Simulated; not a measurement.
Reference: Al (Fm-3m), PBEsol, DFPT electron-phonon coupling, linearised Boltzmann equation (plane waves, PAW, scalar-relativistic); axes and stresses refer to this cell.

```yaml
crystal:
  lattice:
    - [0.00000, 2.00538, 2.00538]
    - [2.00538, 0.00000, 2.00538]
    - [2.00538, 2.00538, 0.00000]
  atoms:
    - { symbol: Al, position: [0.00000, 0.00000, 0.00000] }
```

The logarithmic mean phonon energy is 25 meV and the resistivity at 300 K comes out as 2.3 μΩ·cm. The mean free path at 300 K is 23 nm.

**Question.** Change: functional PBE. What happens to logarithmic mean phonon energy, resistivity at 300 K, mean free path at 300 K?

**Answer.** logarithmic mean phonon energy drops to 24 meV; resistivity at 300 K grows to 2.5 μΩ·cm; mean free path at 300 K shrinks to 22 nm.

**Question.** Change: hydrostatic pressure -4 GPa. What happens to logarithmic mean phonon energy, resistivity at 300 K, mean free path at 300 K?

**Answer.** logarithmic mean phonon energy shrinks to 22 meV; resistivity at 300 K rises to 2.8 μΩ·cm; mean free path at 300 K decreases to 19.1 nm.

**Question.** Change: hydrostatic pressure 15 GPa. What happens to logarithmic mean phonon energy, resistivity at 300 K, mean free path at 300 K?

**Answer.** logarithmic mean phonon energy grows to 32 meV; resistivity at 300 K shrinks to 1.43 μΩ·cm; mean free path at 300 K rises to 39 nm.

**Question.** Change: hydrostatic pressure 5 GPa. What happens to logarithmic mean phonon energy, resistivity at 300 K, mean free path at 300 K?

**Answer.** logarithmic mean phonon energy increases to 28 meV; resistivity at 300 K falls to 1.95 μΩ·cm; mean free path at 300 K rises to 28 nm.

Metals; harmonic phonons alone scatter; means over directions. The mean free path is weighted by the current that each state carries. Halving the electron mesh moves these values by up to 6 %; q meshes are mostly untested. Some of the runs warned that the eigensolver left states short of its tolerance. Spin-orbit coupling is left out unless a row names it. Each cell is relaxed with the functional of its row. Stresses and pressures are the targets of the relaxation.  The structure type is held under load, also where the real crystal would transform.
